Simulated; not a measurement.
```yaml
crystal:
  lattice:
    - [3.00776, 0.00000, 0.00000]
    - [0.00000, 4.25361, 0.00000]
    - [0.00000, 0.00000, 30.16595]
  atoms:
    - { symbol: Mg, position: [0.00000, 0.00000, 0.99949] }
    - { symbol: O, position: [0.00000, 0.50000, 0.00037] }
    - { symbol: Mg, position: [0.50000, 0.50000, 0.05094] }
    - { symbol: O, position: [0.50000, 0.00000, 0.05081] }
    - { symbol: Mg, position: [0.00000, 0.00000, 0.10022] }
    - { symbol: O, position: [0.00000, 0.50000, 0.10024] }
    - { symbol: Mg, position: [0.50000, 0.50000, 0.15030] }
    - { symbol: O, position: [0.50000, 0.00000, 0.15031] }
    - { symbol: Mg, position: [0.00000, 0.00000, 0.20008] }
    - { symbol: O, position: [0.00000, 0.50000, 0.20006] }
    - { symbol: Mg, position: [0.50000, 0.50000, 0.24996] }
    - { symbol: O, position: [0.50000, 0.00000, 0.24997] }
    - { symbol: Mg, position: [0.00000, 0.00000, 0.29981] }
    - { symbol: O, position: [0.00000, 0.50000, 0.29980] }
    - { symbol: Mg, position: [0.50000, 0.50000, 0.34966] }
    - { symbol: O, position: [0.50000, 0.00000, 0.34967] }
    - { symbol: Mg, position: [0.00000, 0.00000, 0.39952] }
    - { symbol: O, position: [0.00000, 0.50000, 0.39952] }
    - { symbol: Mg, position: [0.50000, 0.50000, 0.44938] }
    - { symbol: O, position: [0.50000, 0.00000, 0.44937] }
    - { symbol: Mg, position: [0.00000, 0.00000, 0.49923] }
    - { symbol: O, position: [0.00000, 0.50000, 0.49924] }
    - { symbol: Mg, position: [0.50000, 0.50000, 0.54908] }
    - { symbol: O, position: [0.50000, 0.00000, 0.54907] }
    - { symbol: Mg, position: [0.00000, 0.00000, 0.59896] }
    - { symbol: O, position: [0.00000, 0.50000, 0.59898] }
    - { symbol: Mg, position: [0.50000, 0.50000, 0.64874] }
    - { symbol: O, position: [0.50000, 0.00000, 0.64873] }
    - { symbol: Mg, position: [0.00000, 0.00000, 0.69882] }
    - { symbol: O, position: [0.00000, 0.50000, 0.69880] }
    - { symbol: Mg, position: [0.50000, 0.50000, 0.74810] }
    - { symbol: O, position: [0.50000, 0.00000, 0.74823] }
    - { symbol: Mg, position: [0.00000, 0.00000, 0.79955] }
    - { symbol: O, position: [0.00000, 0.50000, 0.79867] }
    - { symbol: Ga, position: [0.50000, 0.50000, 0.85096] }
    - { symbol: N, position: [0.50000, 0.00000, 0.85046] }
    - { symbol: Ga, position: [0.00000, 0.00000, 0.89952] }
    - { symbol: N, position: [0.00000, 0.50000, 0.89952] }
    - { symbol: Ga, position: [0.50000, 0.50000, 0.94808] }
    - { symbol: N, position: [0.50000, 0.00000, 0.94858] }
```

Computed with PBE (plane waves to 420 eV, PAW). Scalar-relativistic, without spin–orbit coupling; PBE gaps are too small against experiment. Its k-point mesh 8×6×1, Fermi–Dirac width 0.01 eV.

**Question.** This cell holds two materials in layers. Name them, and give its gap.

**Answer.** A (110) superlattice of 17 layers of MgO and 3 of GaN (both in the rock salt type), in-plane lattice that of MgO; the cell holds Mg17O17Ga3N3 (GaN held in this type, which need not be the stable form).
* **strain of bulk GaN held on this lattice, in plane and along the normal**: -0.34 %, then +0.15 %
* **PBE gap of the superlattice over the mesh and listed points off it**: 1.19 eV
